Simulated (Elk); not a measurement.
**How far to go with the basis cutoff: CdSe (R3m, 2 atoms in the cell)**

```yaml
crystal:
  lattice:
    - [0.00000, 3.04013, 3.04013]
    - [3.04013, 0.00000, 3.04013]
    - [3.04013, 3.04013, 0.00000]
  atoms:
    - { symbol: Cd, position: [0.00475, 0.00475, 0.00475] }
    - { symbol: Se, position: [0.25000, 0.25000, 0.25000] }
```

Computed with LDA (PW92), all-electron FP-LAPW, Elk's shipped species files, APW+lo basis with extra local orbitals (Elk 10.2.4).

Base settings: xctype = 3; rgkmax = 8; stype = 3; swidth = 0.000367493 Ha; ngridk = 3 3 3; gmaxvr = 16 1/bohr; nxlo = 2; lorbcnd = true; rmtscf = 0.92; lmaxi = 3.

The second cell is the first with its lattice scaled by 0.98.

The mesh stays at the base's, so the ladder's end is converged at best in this setting alone.

Only quantities that move along the ladder and can be compared are tabulated; the gap is left out on so coarse a mesh.

The starting cell has typed, rounded lattice constants, without a prior relaxation at this level. Its lattice was rescaled by up to half a per cent. One atom was moved a little off its site on purpose. Values depend on the basis (sphere radii, cutoffs, local orbitals), which need not be converged.

| rgkmax | free energy less the last step's (meV/atom) | energy of the compressed cell less the first (meV/atom) |
|---|---|---|
| 4.73 | 4497.42 | -185.37 |
| 5.06 | 3074.47 | -136.89 |
| 5.37 | 2066.29 | 28.79 |
| 5.66 | 1439.69 | 86.63 |
| 5.93 | 1083.45 | 34.48 |
| 6.2 | 779.12 | 20.58 |
| 6.69 | 400.78 | 3.43 |
| 7.16 | 219.41 | -8.79 |
| 7.59 | 115.27 | 7.55 |
| 8 | 58.96 | 9.48 |
| 8.39 | 34.72 | 7.57 |
| 8.76 | 19.25 | 5.89 |
| 9.3 | 7.26 | 7.01 |
| 9.8 | 3.03 | 6.77 |
| 10.58 | 0.00 | 7.02 |

Coarsest rgkmax that holds the energy of the compressed cell less the first within 2 meV/atom of the last step, with all finer ones: 8.39; the step before is off by 2.5 meV/atom.

Coarsest rgkmax that holds the free energy within 5 meV/atom: not settled: the last two steps still differ by 3.0 meV/atom, over half the tolerance, so the ladder does not show it.
